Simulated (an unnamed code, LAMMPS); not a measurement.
Si well of 16 atomic layers along [001] in random Si0.8Ge0.2, interfaces one step of a layer

Cell 16.58 × 16.58 × 54.93 Å, Si626Ge94, 720 atoms. Prepared with Tersoff's 1989 multicomponent potential (SiCGe.tersoff) (LAMMPS): minimisation. 

That structure was taken 2 relaxation steps further in the same fixed cell with the unnamed code with PBE, support functions at accuracy medium on the grid of 370 eV. Basis: localised support functions (accuracy medium) on a full density matrix. k-points: zone centre alone; occupations: Fermi-Dirac, 0.010 eV; spin polarisation not allowed. Scalar-relativistic, no spin-orbit coupling.

What does DFT change in the classical structure?

The energy falls by 0.2 meV an atom over 2 steps; atoms move by 0.008 Å root mean square, 0.02 Å at most. Force components of about 0.02 eV/Å remain on some atoms, so these are the changes of the first steps, not the full way to the DFT minimum.
| quantity | classical minimum | after DFT steps |
|---|---|---|
| 4-fold atoms (%) | 100.0 | 100.0 |
| spread of bond angles (°) | 0.8 | 0.9 |
